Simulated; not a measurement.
# BeS: element substitutions

Take BeS in the zinc blende structure (space group F-43m, No. 216) as the base.

```cif
data_Be4S4
_chemical_formula_sum 'S4 Be4'
_space_group_name_H-M_alt 'F-43m'
_space_group_IT_number 216
_space_group_name_Hall 'F -4 2 3'
_cell_length_a 4.83799
_cell_length_b 4.83799
_cell_length_c 4.83799
_cell_angle_alpha 90.000
_cell_angle_beta 90.000
_cell_angle_gamma 90.000
loop_
_atom_site_label
_atom_site_type_symbol
_atom_site_symmetry_multiplicity
_atom_site_Wyckoff_symbol
_atom_site_fract_x
_atom_site_fract_y
_atom_site_fract_z
_atom_site_occupancy
S1 S 4 c 0.25000 0.25000 0.25000 1
Be1 Be 4 a 0.00000 0.00000 0.00000 1
```
(The calculation used a cell of 2 atoms; values per cell refer to that cell.)

Each row replaces one element on all its sites; cell and atoms are relaxed.

Calculations: PBEsol, PAW, 420 eV (without spin-orbit coupling).

```
change   band gap     density  shortest interatomic distance
-------  --------  ----------  -----------------------------
base      2.91 eV  2.41 g/cm³                        2.095 Å
S → P        zero  2.24 g/cm³                        2.128 Å
Be → Ca   3.59 eV  1.98 g/cm³                        2.697 Å
S → Te    1.84 eV  5.15 g/cm³                        2.427 Å
```

With Te present, leaving out spin-orbit coupling can change the band edges. Stability against distortions was not tested. As relaxed here, BeP and CaS are hypothetical phases, not in the database extracts checked. The final runs are not spin-polarised. An odd electron count without spin: BeP.
